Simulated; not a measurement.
**Effect of isotropic strain +1.90 % on WSe2**

The reference is WSe2 in the 2H-MoS2 type structure (space group P6_3/mmc, No. 194; a = 3.300 Å, c = 13.147 Å; layered, stacked along the Cartesian z axis).

It is then changed as follows: the cell is scaled by 1.0190 in all directions, atoms relaxed at fixed cell.

Level of theory: r2SCAN+rVV10, no SOC, earlier PAW set. k-mesh 11×11×3 (Γ-centred); smearing 0.05 eV (Fermi–Dirac).

The volume per atom grows by 1.20 Å³, from 20.66 Å³ to 21.86 Å³ and the space group is still P6_3/mmc (No. 194). The shortest interatomic distance grows by 0.015 Å to 2.545 Å and the energy goes up by 13 meV/atom. The pressure (mean of the normal stresses, compression positive) drops by 3.24 GPa to -3.25 GPa and the band gap decreases by 0.05 eV, from 1.12 eV to 1.07 eV. The gap character goes from indirect, Γ → k = (0.182, 0.182, 0) in the run's primitive reciprocal basis to indirect, Γ → K and the smallest direct gap drops by 0.20 eV (1.61 eV → 1.41 eV). The hole mass goes from 0.96 mₑ along c, 0.77 mₑ across (at Γ) to 1.0 mₑ along c, 0.74 mₑ across (at Γ) and the valence-band top at Γ (three highest levels, from the VBM) becomes 0.00, -0.86, -1.34 eV (base: 0.00, -1.06, -1.29 eV). The largest internal atomic displacement amounts to 0.051 Å.

Cost of the whole job for the changed cell (relaxation, final SCF and bands): about 3 core-minutes (a rough figure).

With W present, leaving out spin-orbit coupling can change the band edges. Effective masses come from finite differences of ±0.01 Å⁻¹. No phonon test of stability was made.
